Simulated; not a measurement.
## Carrier properties of CsSnI$_{3}$ (Pm-3m)

Data:

```
CsSnI3
1.0
    6.13481     0.00000     0.00000
    0.00000     6.13481     0.00000
    0.00000     0.00000     6.13481
Cs Sn I
1 1 3
Cartesian
  3.06740   3.06740   3.06740
  0.00000   0.00000   0.00000
  3.06740   0.00000   0.00000
  0.00000   3.06740   0.00000
  0.00000   0.00000   3.06740
```

Calculation: PBEsol with spin-orbit coupling, rigid bands (plane waves, PAW). Geometry: cell and atoms relaxed with PBEsol.

```
Property                                           Result
--------------------------------------------  -----------
band gap                                          0.22 eV
electron conductivity mass (300 K, dilute)        0.24 mₑ
effective density of states N_c (300 K)       1.1e19 cm⁻³
density-of-states mass, electrons                 0.58 mₑ
Seebeck coefficient, n-type 1e19 cm⁻³, 300 K    -201 μV/K
```

Rigid bands; masses and Seebeck coefficients take one relaxation time τ for all states and one kind of carrier; polarons and phonon drag are left out.

CsSnI3 (Pm-3m): a high-temperature phase held by its symmetry. PBEsol with spin-orbit coupling makes its gap far too small and can invert the band edges near R, which reshapes the conduction band edge. The electron masses, N_c and Seebeck coefficient are therefore results of this level, not estimates for the real crystal.
